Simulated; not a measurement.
An input (PBE, PAW, 420 eV (scalar-relativistic without spin-orbit coupling), earlier PAW set):

Input:
```yaml
crystal:
  lattice:
    - [4.6085816458, 0, 0]
    - [-2.3042908229, 3.9911487807, 0]
    - [0, 0, 7.5007943555]
  atoms:
    - { symbol: Mg, position: [0.6666666667, 0.3333333333, 0.0008092866] }
    - { symbol: Mg, position: [0.3333333333, 0.6666666667, 0.5008092866] }
    - { symbol: Te, position: [0.6666666667, 0.3333333333, 0.6243907134] }
    - { symbol: Te, position: [0.3333333333, 0.6666666667, 0.1243907134] }
basis: { ecutwfc: 420, ecutrho_ratio: 4, xc_grid: 2, fft_grid_basis: typed }
kpoints: { mp_grid: { grid: [8, 8, 5] } }
hamiltonian:
  xc: pbe
  dispersion: none
  pseudopotentials: { paw: { folder: ./paw }, kind: paw }
scf: { occupations: { method: fermi_dirac, width: 0.05 } }
relax: { f_tol: 0.005, max_steps: 50, cell: { stress_tol: 0.01, sigma_target: [0, 0, -3, 0, 0, 0] } }
output: { forces: true, stress: true }
checkpoint: { write: state.ck, write_every: 1000 }
```

Task: Which symmetry and how many k-points will the program report, and about how many plane waves at Γ?

Result: Space group P63mc (ITA 186) with 12 operations, k-points 30 of 320, and 2731 plane waves at Γ.

Load acts through the strain it causes; cell and atoms are relaxed under it. sigma_target is in GPa, compression positive, in the order xx, yy, zz, yz, xz, xy. Beyond what the load breaks, stability against distortions was not tested. The starting cell is MgTe in the wurtzite structure (space group P6_3mc, No. 186), relaxed without load; the run then puts it under uniaxial stress, 3 GPa tension along z.
